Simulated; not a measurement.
# Carrier properties of BaTiO$_{3}$ under load (space group Pm-3m)

Data:

```xyz
5
Lattice="3.9047 0.0000 0.0000 0.0000 3.9047 0.0000 0.0000 0.0000 3.9047" Properties=species:S:1:pos:R:3 pbc="T T T"
Ba     1.9524     1.9524     1.9524
Ti     0.0000     0.0000     0.0000
O      1.9524     0.0000     0.0000
O      0.0000     1.9524     0.0000
O      0.0000     0.0000     1.9524
```

Method: PBEsol with spin-orbit coupling, rigid bands (plane waves, PAW). Condition of this run: hydrostatic pressure 10 GPa (the target of the relaxation). How the cell was made: cell and atoms relaxed with PBEsol, then loaded as said.

```
Property                                           Result
--------------------------------------------  -----------
band gap                                          1.86 eV
electron conductivity mass (300 K, dilute)        0.65 mₑ
hole conductivity mass (300 K, dilute)            1.35 mₑ
effective density of states N_c (300 K)       5.8e19 cm⁻³
effective density of states N_v (300 K)       1.1e20 cm⁻³
density-of-states mass, electrons                 1.74 mₑ
density-of-states mass, holes                      2.6 mₑ
Seebeck coefficient, n-type 1e19 cm⁻³, 300 K    -396 μV/K
Seebeck coefficient, p-type 1e19 cm⁻³, 300 K     493 μV/K
```

Rigid bands; masses and Seebeck coefficients take one relaxation time τ for all states and one kind of carrier; polarons and phonon drag are left out.

BaTiO3 under load (space group Pm-3m) is not the form stable at room temperature and pressure; it is a metastable, high-pressure, high- or low-temperature or hypothetical form.
